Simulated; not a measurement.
Surface energy of the (20-21) surface of hexagonal (lonsdaleite) Si in its 1x1 cell, outermost plane spacing 0.27 Å in the ideal cut, worked from total energies, which count from the potentials' own zero.

Computed with r2SCAN, at the PBE geometry (plane waves to 500 eV, PAW).

Set-up: 32 atoms, 12.2 Å thick at the start; mesh 7x2x1; 0.025 eV smearing; dipole correction on; single point; on the structure that PBE left under its start's symmetry; no spin (no spin-polarised run to compare, though such a face may carry moments), no spin-orbit, no U. The slab shows no gap over 0.04 eV on its mesh.

```tsv
quantity	value
slab, Si32	-20439.1236 eV
bulk cell, Si4, on the slab's in-plane mesh	-2556.2081 eV
area of one face	50.684 Å²
```

Problem. What surface energy follows, as the mean over the slab's two faces?

Solution. the slab holds N = 8 bulk cells, so E(slab) − N·E(bulk) = 10.541 eV. Divided by 2A = 101.37 Å² this is 104.0 meV/Å², and with 1 eV/Å² = 16.02 J/m², γ = 1.67 J/m².
